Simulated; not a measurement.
A constructed model of the (0001) surface of hcp Co, ferromagnetic, (√3x√3)R30° layer of Sb, one a cell, on the site that continues the host's stacking (bottom of the slab: a bare face, its two planes held)

Calculation: PBE (plane waves to 420 eV, PAW).

Set-up: 19 atoms, 12.4 Å thick at the start with caps and adatoms (thin: gaps and levels are the slab's own); mesh 10x10x1; 0.1 eV smearing; dipole correction on; 6 atoms held, the rest relaxed; start symmetry kept, larger cells not searched; spin-polarised, ending with about 28.6 μB a cell; orders that need a larger cell were not tried, no spin-orbit, no U. It is one candidate, not shown to be the stable structure of the face.

```
Item                                            Result
-----------------------------  -----------------------
work function of the top face                  4.42 eV
energy released by relaxation                  0.38 eV
magnetic moment of the cell                   28.56 μB
cost                           roughly 27 core-minutes
```
